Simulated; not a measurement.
**Step by step: formation energy of GaFe3 (Fm-3m) from the elements**

Consider the formation energy of GaFe3 (Fm-3m) from the elements. Reaction: Ga (Cmce) + 3 Fe (bcc) → GaFe3 (Fm-3m). A negative value means that the right-hand side lies lower. The value is per atom of the solid.

GaFe3 (Fm-3m), 4 atoms in the cell; this is a cell whose start was taken from, or built on, an entry of a structure database, and that this text hasn't matched to a measured one; spin state with PBE: parallel moments, net moment 6.3 μB a cell. Conventional cell: a = 5.7665 Å, b = 5.7665 Å, c = 5.7665 Å, α = 90.00°, β = 90.00°, γ = 90.00°.

Fe (bcc, Im-3m), 1 atom in the cell; spin state with PBE: net moment 2.2 μB a cell.

Setting: static, neutral cells (PAW) whose structures rest at the PBE level. The program runs with its default PAW set. Other levels take these structures. The lattices are those relaxed with PBE, so at other levels the solids can be strained, which adds to the spread. A dispersion term (D3(BJ), or D4 for r2SCAN) was computed beside these levels and is taken off wherever the name lacks it. Spin states are those reached from the starting moments, not proven ground states. Where moments are parallel, another order may lie lower.

Total energies of the cells in eV, at zero smearing width. They compare only within one column; the weights balance every element.

```
cell           atoms  weight           PBE           LDA
-------------  -----  ------  ------------  ------------
GaFe3 (Fm-3m)      4      +4  -17224.82275  -16967.09426
Ga (Cmce)          4      −1  -15132.08234  -14827.78246
Fe (bcc)           1     −12   -4480.48514   -4419.88342
```

PBE: 4 × (-17224.82275) − (-15132.08234) − 12 × (-4480.48514) = -1.387 eV; dividing by 16 atoms gives -0.09 eV/atom.

LDA: 4 × (-16967.09426) − (-14827.78246) − 12 × (-4419.88342) = -1.994 eV; dividing by 16 atoms gives -0.12 eV/atom.

What follows from the PBE value: A formula unit of GaFe3 has 4 atoms, so it forms with -0.0867 × 4 = -0.347 eV, or -33.5 kJ/mol at 96.485 kJ/mol per eV.
